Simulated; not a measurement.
# Effect of pressure 3 GPa on V3Ga

Consider V3Ga in the A15 (Cr3Si type) structure (space group Pm-3n, No. 223; a = 4.723 Å; a cell from a computed database, its experimental status unchecked).

It is then changed as follows: cell and atoms relaxed at a pressure of 3 GPa.

Method: PBEsol, PAW, 420 eV (no spin-orbit coupling). k-mesh 10×10×10 (Γ-centred); smearing 0.05 eV (Fermi–Dirac).

- Volume per atom: 12.96 Å³ (base 13.17 Å³)
- Density: 7.13 g/cm³ (base 7.02 g/cm³)
- Shortest interatomic distance: 2.349 Å (base 2.361 Å)
- Enthalpy H = E + PV relative to the base's energy: +0.24 eV/atom
- Band gap: zero (base zero)

Cost of the whole job for the changed cell (relaxation, final SCF and bands): very roughly 110 core-seconds.

Load acts through the strain it causes; cell and atoms are relaxed under it. No phonon test of stability was made. Seeded moments were not kept for the base. The final runs are not spin-polarised. V3Ga has a high density of states at the Fermi level and may be magnetic at this level.
